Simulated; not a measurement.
## V: strain tensor (xx, yy, zz, yz, xz, xy) = (+0.50, +1.48, +0.07, +0.14, +0.42, −0.62) %

Consider V in the bcc (W type) structure (space group Im-3m, No. 229; a = 2.999 Å; relaxed with 0.1 eV smearing). Axes: x, y, z lie along the cube axes.

The change: strain tensor (xx, yy, zz, yz, xz, xy) = (+0.50, +1.48, +0.07, +0.14, +0.42, −0.62) %; the atoms relax in the strained cell.

Calculations: Kohn–Sham DFT with the PBE functional, run with PAW and 420 eV plane waves, scalar-relativistic without spin-orbit coupling, earlier PAW set. Γ-centred 31×31×31 mesh, Fermi–Dirac width 0.1 eV.

| quantity | base | changed | shift |
|---|---|---|---|
| space group | Im-3m (No. 229) | P-1 (No. 2) | – |
| shortest interatomic distance | 2.597 Å | 2.595 Å | -0.0026 Å |
| energy relative to the base (free energy F) | 0 meV/atom | +3.8 meV/atom | +3.8 meV/atom |
| pressure (mean of the normal stresses, compression positive) | 0.0 GPa | -3.5 GPa | -3.5 GPa |
| band gap | zero | zero | – |
| stress (xx, yy, zz, yz, xz, xy; compression positive) | – | (-3.3, -4.5, -2.8, 0.0, -0.2, 0.3) GPa | – |

Cost of the whole job for the changed cell (relaxation, final SCF and bands): roughly 5 core-minutes.

No phonon test of stability was made. Seeded moments were not kept for the base. All final runs are without spin polarisation.
